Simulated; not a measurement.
# BN: response to strain

Start from BN in the zinc blende structure (space group F-43m, No. 216; a = 3.6241 Å). Axes: x, y, z lie along the cube axes.

Strains are applied to the cell and any free atomic positions relax; under biaxial strain the out-of-plane vector relaxes too; under stress the whole cell relaxes.

Computed with an electronic-structure code, PBE, PAW, cutoff 420 eV, without spin-orbit coupling, earlier PAW set.

Notes on the quantities. energy relative to the base: free energy F.

| variant | band gap | energy relative to the base | electron mass | smallest direct gap |
|---|---|---|---|---|
| base | 4.46 eV | 0 meV/atom | 0.91 mₑ along k, 0.30 mₑ across (at X) | 8.79 eV |
| biaxial strain +0.69 %, plane normal [001], relaxed out of plane | 4.27 eV | +1.5 meV/atom | 0.90 mₑ along k, 0.30 mₑ across (at X) | 8.63 eV |
| isotropic strain −5.06 % | 4.61 eV | +182 meV/atom | 0.86 mₑ along k, 0.29 mₑ across (at X) | 9.54 eV |
| isotropic strain −4.00 % | 4.58 eV | +111 meV/atom | 0.87 mₑ along k, 0.29 mₑ across (at X) | 9.38 eV |
| isotropic strain −1.83 % | 4.52 eV | +22 meV/atom | 0.89 mₑ along k, 0.30 mₑ across (at X) | 9.05 eV |
| uniaxial strain ε_xx = +3.43 % | 4.13 eV | +17 meV/atom | 0.90 mₑ along k, 0.30 mₑ across (at X) | 8.44 eV |
| uniaxial strain ε_yy = +3.11 % | 4.16 eV | +14 meV/atom | 0.90 mₑ along k, 0.30 mₑ across (at X) | 8.48 eV |
| uniaxial strain ε_yy = +5.26 % | 3.96 eV | +38 meV/atom | 0.90 mₑ along k, 0.31 mₑ across (at X) | 8.24 eV |
| uniaxial stress, 3 GPa compression along x | 4.37 eV | +0.2 meV/atom | 0.90 mₑ along k, 0.30 mₑ across (at X) | 8.75 eV |
| uniaxial stress, 2 GPa tension along z | 4.43 eV | +0.1 meV/atom | 0.91 mₑ along k, 0.30 mₑ across (at X) | 8.76 eV |

Masses are band curvatures over ±0.01 Å⁻¹ around the edge. Along k means along the line from Γ to the band edge. Beyond what the load breaks, stability against distortions was not tested.
